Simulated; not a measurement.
**ZnSiP2, response to strain**

Take ZnSiP2 in the chalcopyrite structure (space group I-42d, No. 122; a = 5.3531 Å, c = 10.4452 Å) as the base. Axes: x, y, z lie along a, b, c of the conventional cell.

Strains are applied to the cell and any free atomic positions relax.

All numbers come from PBEsol/PAW, spin-orbit coupling left out.

Candidates:
(a) uniaxial strain ε_zz = −2.25 %
(b) uniaxial strain ε_zz = −1.50 %
(c) uniaxial strain ε_zz = −3.00 %
(d) uniaxial strain ε_zz = −0.75 %

Notes on the quantities. energy relative to the base: free energy F.

Q: Order them by energy relative to the base, lowest first.

A: (d) uniaxial strain ε_zz = −0.75 % (+0.5 meV/atom), (b) uniaxial strain ε_zz = −1.50 % (+1.9 meV/atom), (a) uniaxial strain ε_zz = −2.25 % (+4.3 meV/atom), (c) uniaxial strain ε_zz = −3.00 % (+7.6 meV/atom)

No phonon test of stability was made.
